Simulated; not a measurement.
Related cells compared by their band gap.

Cell A: Hf (hcp, P6₃/mmc), 2 atoms in the cell, k-point mesh 24×24×12 on the run's own vectors.
```
Hf
1.0
    3.20450     0.00000     0.00000
   -1.60225     2.77518     0.00000
    0.00000     0.00000     5.07234
Hf
2
Direct
  0.33333   0.66667   0.25000
  0.66667   0.33333   0.75000
```

Cell B: HfO2 (P2₁/c), 12 atoms in the cell, k-point mesh 8×8×8 on the run's own vectors.
```cif
data_Hf4O8
_chemical_formula_sum 'Hf4 O8'
_space_group_name_H-M_alt 'P 1'
_space_group_IT_number 1
_cell_length_a 5.16079
_cell_length_b 5.21227
_cell_length_c 5.35164
_cell_angle_alpha 90.000
_cell_angle_beta 99.652
_cell_angle_gamma 90.000
loop_
_space_group_symop_operation_xyz
  'x, y, z'
loop_
_atom_site_label
_atom_site_type_symbol
_atom_site_fract_x
_atom_site_fract_y
_atom_site_fract_z
_atom_site_occupancy
Hf1 Hf 0.27575 0.45714 0.70842 1
Hf2 Hf 0.72425 0.54286 0.29158 1
Hf3 Hf 0.72425 0.95714 0.79158 1
Hf4 Hf 0.27575 0.04286 0.20842 1
O1 O 0.44914 0.74279 0.97673 1
O2 O 0.55086 0.25721 0.02327 1
O3 O 0.55086 0.24279 0.52327 1
O4 O 0.44914 0.75721 0.47673 1
O5 O 0.06716 0.32870 0.34841 1
O6 O 0.93284 0.67130 0.65159 1
O7 O 0.93284 0.82870 0.15159 1
O8 O 0.06716 0.17130 0.84841 1
```

Computed with an electronic-structure code (plane waves, PAW), the program's default PAW set, cutoff 420 eV, 500 eV for r2SCAN. The structures are at rest with PBE; other levels are single points on them. Neutral cells; Fermi-Dirac smearing of at most 0.10 eV in the solids, energies taken to zero width. The lattices are those relaxed with PBE, so at other levels the solids can be strained, which adds to the spread. Cells are local rest points, mostly with their start's symmetry. The runs are scalar-relativistic, without spin-orbit coupling. A dispersion term ran beside these levels; it doesn't touch the electrons. Gaps are highest filled to lowest empty Kohn-Sham level on the run's k-point mesh, states of defects and surfaces included; edges off the mesh make the true gap smaller, and under 0.08 eV counts as none; a gap is called direct where the least direct separation is within 0.02 eV of it.

### Question
Predict the band gap (eV) of each cell with PBE.

### Answer
```
cell              PBE
----  ---------------
A                none
B     4.04 (indirect)
```

With PBE the value of B exceeds that of A by 4.04 eV.

### Question
How do the other levels compare?

### Answer
```
cell           r2SCAN
----  ---------------
A                none
B     4.54 (indirect)
```

With r2SCAN the value of B exceeds that of A by 4.54 eV.

The program is a code for electronic structure.
